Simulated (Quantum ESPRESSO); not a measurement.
Parameter sweep on CsI (Pm-3m, 2 atoms in the cell)

```xyz
2
Lattice="4.6251 0.0000 0.0000 0.0000 4.6251 0.0000 0.0000 0.0000 4.6251" Properties=species:S:1:pos:R:3 pbc="T T T"
Cs     0.0000     0.0000     0.0000
I      2.3125     2.3125     2.3125
```

Base run A: PBE, PSlibrary ultrasoft (PBE) pseudopotentials in Quantum ESPRESSO, self-consistent single point.

Its settings: ecutwfc = 40 Ry; ecutrho = 280 Ry; occupations = smearing; smearing = fermi-dirac; degauss = 0.0036749 Ry; potentials = {Cs: Cs.pbe-spn-rrkjus_psl.1.0.0.UPF, I: I.pbe-n-rrkjus_psl.1.0.0.UPF}; K_POINTS = automatic 4 4 4 0 0 0; conv_thr = 1e-11 Ry; mixing_beta = 0.7.

The starting cell comes from a database of computed structures (which also holds hypothetical and non-ambient phases and stackings), without a prior relaxation at this level. Its lattice was rescaled by a random factor within 2.5 % of one. Spin-orbit coupling is off.

ΔF is the free energy per atom less that of run A. 

Run A gave: pressure (GPa) 0.26; gap on the mesh (eV) 3.763; iterations 12.

Runs:
- B: diagonalization: default → cg
- C: diagonalization: default → paro
- D: diagonalization: default → rmm-davidson
- E: diagonalization: default → rmm-paro
- F: diago_david_ndim: default → 3
- G: diago_david_ndim: default → 4
- H: diago_full_acc: default → true

Task: Which runs reach the base run's state, and which is quickest in iterations?

Result: Runs B, C, D, E, F, G, H reached the same state as A (within 1 meV/atom). The fewest iterations to that state were 8 (C); the most were 31.

```
run  ΔF (meV/atom)  pressure (GPa)  gap on the mesh (eV)  iterations
---  -------------  --------------  --------------------  ----------
A             0.00            0.26                 3.763          12
B             0.00            0.26                 3.763          31
C             0.00            0.26                 3.763           8
D             0.00            0.26                 3.763          20
E             0.00            0.26                 3.763          11
F             0.00            0.26                 3.763          12
G             0.00            0.26                 3.763          11
H             0.00            0.26                 3.763          10
```
